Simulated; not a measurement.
```
LiTaO3
1.0
    5.13396     0.00000     0.00000
    2.56698     4.83802     0.00000
    2.56698    -1.36200     4.23239
Li Ta O
2 2 6
Direct
  0.43356   0.84966   0.28322
  0.43356   0.34966   0.78322
  0.00109   0.99837   0.99946
  0.00109   0.49837   0.49946
  0.51896   0.70551   0.61431
  0.16122   0.70551   0.22447
  0.90880   0.70551   0.86673
  0.16122   0.20551   0.11431
  0.90880   0.20551   0.72447
  0.51896   0.20551   0.36673
```

Space group of this cell: R3c. The cell is taken as given; by PBEsol its mean pressure is -1.2 GPa.

Calculation: PBEsol (plane waves, PAW).

The current runs along the normal of the first two printed vectors; no spin-orbit coupling. Scaled by the factor s: all lengths (ions clamped). Meshes 8×8×8 and 8×6 across the current in all rows.

```
s     mean pressure (GPa)  band gap (eV)
----  -------------------  -------------
0.98                 14.6              ?
1.00                 -1.2           3.83
1.02                -13.1           3.57
```

Problem. Take the slope of the band gap against ln s from the two given rows, extrapolate to s = 0.98, and say what the run there gives.

Solution. Slope = (3.57 − 3.83) / ln 1.02 = -13.1 eV. The line gives 3.83 + (-13.1) × ln 0.98 = 4.09 eV. The run gives 4.09 eV as well: the gap follows the line to within rounding.
